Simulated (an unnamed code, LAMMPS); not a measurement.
**Ge well of 8 atomic layers along [001] in random Si0.3Ge0.7, interfaces one step of a layer**

Cell 17.02 × 17.02 × 45.69 Å, Si130Ge446, 576 atoms. Prepared with LAMMPS with Tersoff's 1989 multicomponent potential (SiCGe.tersoff): minimisation of the atomic positions in this fixed cell, which the potential holds under a tension of 3.2 GPa. 

That structure was relaxed on in the same fixed cell with PBE, support functions at accuracy medium on the grid of 370 eV (unnamed code). Basis: localised support functions (accuracy medium) on a full density matrix. k-points: zone centre alone; occupations: Fermi-Dirac, 0.010 eV; spin polarisation not allowed. Scalar-relativistic, no spin-orbit coupling.

Problem. What does DFT change in the classical structure?

Solution. The energy falls by 0.5 meV an atom over 3 steps; atoms move by 0.022 Å root mean square, 0.05 Å at most.
| quantity | classical minimum | after DFT steps |
|---|---|---|
| 4-fold atoms (%) | 100.0 | 100.0 |
| spread of bond angles (°) | 0.8 | 1.1 |
